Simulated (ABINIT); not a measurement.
ABINIT is run on Rb2WBr6 (Fm-3m, 9 atoms in the cell), and the run fails. The aim is a self-consistent single point with DFT, PBEsol, plane waves, norm-conserving pseudopotentials (PseudoDojo nc-sr-04 PBEsol standard).

Cell that was meant: a = 7.4168 Å, b = 7.4168 Å, c = 7.4168 Å, α = 60.00°, β = 60.00°, γ = 60.00°.

Part of the input:

```
         5.2445000000    5.2445000000    7.9694373100
         0.0000000000    0.0000000000    0.0000000000
      Angstrom
occopt 7
tsmear 0.00367493
nband 47
kptopt 1
```

Output (repeated stretches shortened):

```
 Netcdf library supports MPI-IO
-instrng: 36 lines of input have been read from file run.abi

 For atom type 1, psp file is ./Rb.upf
 For atom type 2, psp file is ./Br.upf
 For atom type 3, psp file is ./W.upf

 inpspheads: deduce mpsang = 4, n1xccc = 2501.

=======================================================
 invars1m : enter jdtset= 0
 ingeo: takes atomic coordinates from input array xcart

--- !COMMENT
src_file: m_symfind.F90
src_line: 823
message: |
    The tolerance on symmetries =   1.000E-05 is bigger than 1.0e-8.
    In order to avoid spurious effects, the atomic coordinates have been
    symmetrized before storing them in the dataset internal variable.
    So, do not be surprised by the fact that your input variables (xcart, xred, ...)
    do not correspond exactly to the ones echoed by ABINIT, the latter being used to do the calculations.
    This is not a problem per se.
    Still, in order to avoid this symmetrization (e.g. for specific debugging/development), decrease tolsym to 1.0e-8 or lower,
    or (much preferred) use input primitive vectors that are accurate to better than 1.0e-8.
    This message will only be printed once, even if there are other datasets where tolsym is bigger than 1.0e-8.
...

 symlatt: the Bravais lattice is cF (face-centered cubic)
 symspgr: spgroup= 225  Fm -3 m   (=Oh^5)
 symspgr: optical characteristics = isotropic

--- !ERROR
src_file: m_invars2.F90
src_line: 837
mpi_rank: 0
message: |
    The input keyword "ecut" is compulsory !
    Action: add a value for "ecut" in the input file.
...

 abinit_abort: decision taken to exit. Check above messages for more info
Abort(13) on node 0 (rank 0 in comm 0): application called MPI_Abort(MPI_COMM_WORLD, 13) - process 0

--- !ERROR
src_file: m_invars2.F90
src_line: 837
mpi_rank: 0
message: |
    The input keyword "ecut" is compulsory !
    Action: add a value for "ecut" in the input file.
...
```

### Question
From the messages shown, name the fault and mend the input.

### Answer
The fault is no plane-wave cutoff. The cutoff has no default. To fix it, give the cutoff. The program stopped before any SCF iteration.

The sound input it was made from differs as follows (other fixes are possible):
```diff
+ecut 1007 eV
```

With that input, the run converged in 13 iterations: free energy E − TS -6110.42 eV; pressure -0.61 GPa; largest force (vector length) 0.029 eV/Å (DFT, PBEsol, plane waves, norm-conserving pseudopotentials (PseudoDojo nc-sr-04 PBEsol standard)).

On the sound input: the starting cell comes from a database of published, mostly measured structures (it also holds non-ambient and calculated ones), without a prior relaxation at this level. Spin polarisation is off, although W(IV) has two unpaired 5d electrons and should carry a moment, so the energy, pressure and force are those of a non-magnetic state, not of the ground state.
